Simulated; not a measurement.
Several settings converged on a (111) slab of Ca (cut from a parent of space group no. 225; 3 atoms in the cell)

```xyz
3
Lattice="3.9575 0.0000 0.0000 1.9787 3.4273 0.0000 0.0000 0.0000 20.4626" Properties=species:S:1:pos:R:3 pbc="T T T"
Ca     0.0000     0.0000     7.0000
Ca     1.9787     1.1424    10.2313
Ca     3.9575     2.2849    13.4626
```

Base method: PBEsol, default PAW files made with PBE (plane waves).

Base settings: basis.ecutwfc = 420 eV; kpoints.mp_grid.grid = 9 9 1; hamiltonian.xc = pbesol; hamiltonian.pseudopotentials = {kind: paw} (the program's default PAW files); scf.occupations.method = gaussian; scf.occupations.width = 0.1 eV.

The count of work is k-points × plane waves × bands × iterations; it is no time. 

**The vacuum**

The mesh stays at the base's, so the ladder's end is converged at best in this setting alone.

Only quantities that move along the ladder and can be compared are tabulated.

```tsv
vacuum between outermost atoms (Å)	free energy less the last step's (meV/atom)	largest difference of a force vector from the last step's (eV/Å)	count of work / last
3.0	-336.47	0.050	0.20
4.0	-262.13	0.377	0.21
5.0	-139.06	0.243	0.27
6.0	-59.82	0.095	0.30
7.0	-20.46	0.006	0.32
8.0	-5.06	0.017	0.35
10.0	-0.07	0.005	0.39
12.0	0.07	0.001	0.44
14.0	0.02	0.000	0.49
17.0	0.00	0.000	0.56
20.0	0.00	0.000	0.63
25.0	0.00	0.000	0.75
30.0	0.00	0.000	1.0
```

Smallest vacuum between outermost atoms (Å) that holds the free energy within 0.5 meV/atom of the last step, with all finer ones: 10.0, at 0.39 of the last step's count of work; the step before is off by 5.1 meV/atom.

Smallest vacuum between outermost atoms (Å) that holds the forces within 0.02 eV/Å of the last step, with all finer ones: 7.0, at 0.32 of the last step's count of work; the step before is off by 0.095 eV/Å.

**The plane-wave cutoff**

The mesh stays at the base's, so the ladder's end is converged at best in this setting alone.

Only quantities that move along the ladder and can be compared are tabulated.

```tsv
basis.ecutwfc	free energy less the last step's (meV/atom)	largest difference of a force vector from the last step's (eV/Å)	count of work / last
210 eV	927.51	0.038	0.15
250 eV	179.49	0.002	0.16
295 eV	22.40	0.000	0.21
355 eV	0.69	0.000	0.27
420 eV	0.09	0.000	0.36
505 eV	0.04	0.000	0.47
630 eV	0.02	0.000	0.64
840 eV	0.00	0.000	1.0
```

Coarsest basis.ecutwfc that holds the free energy within 2 meV/atom of the last step, with all finer ones: 355 eV, at 0.27 of the last step's count of work; the step before is off by 22 meV/atom.

Coarsest basis.ecutwfc that holds the forces within 0.005 eV/Å of the last step, with all finer ones: 250 eV, at 0.16 of the last step's count of work; the step before is off by 0.038 eV/Å.

**The depth of the relaxed slab**

On a (111) slab of Ca (cut from a parent of space group no. 225; 1 atoms in the cell), and deeper slabs.

In this ladder: relax = atoms; relax.f_tol = 0.02 eV/Å.

Surface energy = (E_slab − N e_bulk)/2A, with e_bulk from the bulk crystal on its finest mesh (256 k-points); errors per atom of slab and bulk, whose meshes differ, grow with N.

The mesh stays at the base's, so the ladder's end is converged at best in this setting alone.

Only quantities that move along the ladder and can be compared are tabulated.

```tsv
atoms	surface energy (J/m²)	relaxation steps
1	0.504	1
2	0.467	6
4	0.480	5
5	0.470	5
```

Smallest size that holds the surface energy within 0.02 J/m²: not settled: the last two steps still differ by 0.010 J/m², over half the tolerance, so the ladder does not show it.

On the base run: the starting cell has typed, rounded lattice constants, without a prior relaxation at this level. The slab is cut from that crystal, and its faces are unrelaxed. Its lattice was rescaled by up to half a per cent.

Left out of this page: 1 run of the series outside the window shown, repeating another row's setting, or not comparable.

Keys are those of the program.
